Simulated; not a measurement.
## LiCl: uniaxial strain ε_zz = −0.50 %

Start from LiCl in the rock salt structure (space group Fm-3m, No. 225; a = 5.1504 Å). Axes: x, y, z lie along the cube axes.

Modification: the cell is compressed by 0.50 % along z with no lateral relaxation; the atoms relax in the strained cell.

Method: PBE, PAW, 420 eV (no spin-orbit coupling). k-mesh 11×11×11 (Γ-centred); smearing 0.05 eV (Fermi–Dirac).

```tsv
quantity	base	changed	shift
volume per atom	17.08 Å³	16.99 Å³	-0.09 Å³
space group	Fm-3m (No. 225)	I4/mmm (No. 139)	–
shortest interatomic distance	2.575 Å	2.562 Å	-0.013 Å
energy relative to the base (free energy F)	0 meV/atom	+0.1 meV/atom	+0.1 meV/atom
pressure (mean of the normal stresses, compression positive)	0.00 GPa	0.16 GPa	+0.16 GPa
band gap	6.26 eV	6.28 eV	+0.02 eV
gap character	direct at Γ	direct at Γ	–
electron mass	0.47 mₑ (at Γ)	0.47 mₑ (at Γ)	–
valley order (the lowest conduction-band minima on the path, energy above the VBM, named in the base's zone)	Γ 6.26 eV; L along ⟨111⟩ 6.73 eV	Γ 6.28 eV; L along [1-11] 6.73 eV	–
stress (xx, yy, zz, yz, xz, xy; compression positive)	–	(0.11, 0.11, 0.27, 0.00, 0.00, 0.00) GPa	–
```

Cost of the whole job for the changed cell (relaxation, final SCF and bands): about 7 core-seconds (a rough figure).

Masses are band curvatures over ±0.01 Å⁻¹ around the edge. No phonon test of stability was made. Labels are those of the standard path for the cell's own space group.
